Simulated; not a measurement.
# Pressure series in BaTiO3

Take BaTiO$_{3}$ in the cubic perovskite structure (space group Pm-3m, No. 221; a = 3.9699 Å) as the base.

Cell and atoms are relaxed at each pressure.

Calculations: DFT with PBEsol, PAW potentials and a 420 eV plane-wave cutoff, without spin-orbit coupling.

```
variant           lattice parameter a  band gap    gap character
----------------  -------------------  --------  ---------------
base                          3.970 Å   1.82 eV  indirect, R → Γ
pressure −2 GPa               3.985 Å   1.79 eV  indirect, R → Γ
pressure −1 GPa               3.977 Å   1.80 eV  indirect, R → Γ
pressure 1.8 GPa              3.957 Å   1.84 eV  indirect, R → Γ
pressure 4.2 GPa              3.941 Å   1.86 eV  indirect, R → Γ
pressure 9 GPa                3.911 Å   1.91 eV  indirect, R → Γ
pressure 18 GPa               3.862 Å   1.94 eV      direct at Γ
pressure 45 GPa               3.750 Å   1.95 eV      direct at Γ
pressure 60 GPa               3.703 Å   1.93 eV      direct at Γ
```

Load acts through the strain it causes; cell and atoms are relaxed under it. No phonon test of stability was made. Competing high-pressure phases were not computed. All final runs are without spin polarisation. Many cubic perovskites are stable only at high temperature; tilts and polar distortions were not tested. This is not the structure that BaTiO3 has at room temperature and ambient pressure.
